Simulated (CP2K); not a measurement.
# How a calculation on Ti₃Zn (Pm-3m, 4 atoms in the cell) responds to its settings

```
Ti3Zn
1.0
    4.06100     0.00000     0.00000
    0.00000     4.06100     0.00000
    0.00000     0.00000     4.06100
Ti Zn
3 1
Direct
  0.00000   0.50000   0.50000
  0.50000   0.00000   0.50000
  0.50000   0.50000   0.00000
  0.00000   0.00000   0.00000
```

Base run A: LDA (Pade form), GPW, DZVP-MOLOPT-SR-GTH basis, GTH-PADE potentials (GTH_POTENTIALS) run with CP2K, self-consistent single point.

Its settings: CUTOFF = 600 Ry; REL_CUTOFF = 60 Ry; SMEAR/METHOD = MARZARI_VANDERBILT; SIGMA = 0.272 eV; KPOINTS/SCHEME = MONKHORST-PACK 6 6 6; XC_FUNCTIONAL = PADE; Ti/BASIS_SET = DZVP-MOLOPT-SR-GTH-q12; Ti/POTENTIAL = GTH-PADE-q12; Zn/BASIS_SET = DZVP-MOLOPT-SR-GTH-q12; Zn/POTENTIAL = GTH-PADE-q12; METHOD = GPW; EPS_DEFAULT = 1e-10; NGRIDS = 5; SCF_GUESS = ATOMIC; EPS_SCF = 1e-06; MAX_SCF = 100; ADDED_MOS = 9; MIXING/METHOD = BROYDEN_MIXING; MIXING/ALPHA = 0.3; MIXING/NBUFFER = 10.

The starting cell comes from a database of computed structures (which also holds hypothetical and non-ambient phases and stackings), without a prior relaxation at this level. Its lattice was rescaled by a random factor within 2.5 % of one. Spin polarisation is off. Values carry the incompleteness of an atom-centred basis. In the base run, with a pressure of about -11 GPa the cell is away from its equilibrium volume at this level.

ΔF is the free energy per atom less that of run A. 

Runs (KPOINTS/SCHEME, then GAMMA_CENTERED, which is left at its default in run A):
- B: MONKHORST-PACK 4 4 4, T
- C: MONKHORST-PACK 4 4 4, default
- D: MONKHORST-PACK 5 5 5, default
- E: MACDONALD 5 5 5 0.1 0.1 0.1, default
- F: MONKHORST-PACK 6 6 6, T
- G: MONKHORST-PACK 7 7 7, default
- H: MACDONALD 6 6 6 0.08333333333 0.08333333333 0, default

```json
[
 {"run": "A", "ΔF (meV/atom)": "0.00", "pressure (GPa)": "-11.46", "k-points": "108"},
 {"run": "B", "ΔF (meV/atom)": "5.2", "pressure (GPa)": "-11.17", "k-points": "36"},
 {"run": "C", "ΔF (meV/atom)": "-3.0", "pressure (GPa)": "-11.63", "k-points": "32"},
 {"run": "D", "ΔF (meV/atom)": "-1.87", "pressure (GPa)": "-11.57", "k-points": "63"},
 {"run": "E", "ΔF (meV/atom)": "1.15", "pressure (GPa)": "-11.31", "k-points": "63"},
 {"run": "F", "ΔF (meV/atom)": "-1.82", "pressure (GPa)": "-11.52", "k-points": "112"},
 {"run": "G", "ΔF (meV/atom)": "-0.25", "pressure (GPa)": "-11.45", "k-points": "172"},
 {"run": "H", "ΔF (meV/atom)": "-1.04", "pressure (GPa)": "-11.48", "k-points": "216"}
]
```

Run C against A: The free energy goes down by 3.0 meV/atom and the pressure goes from -11.46 to -11.63 GPa.

Run B against A: The free energy rises by 5.2 meV/atom and the pressure goes from -11.46 to -11.17 GPa.

Run H against A: The free energy drops by 1.0 meV/atom and the pressure hardly changes (-11.46 to -11.48 GPa).
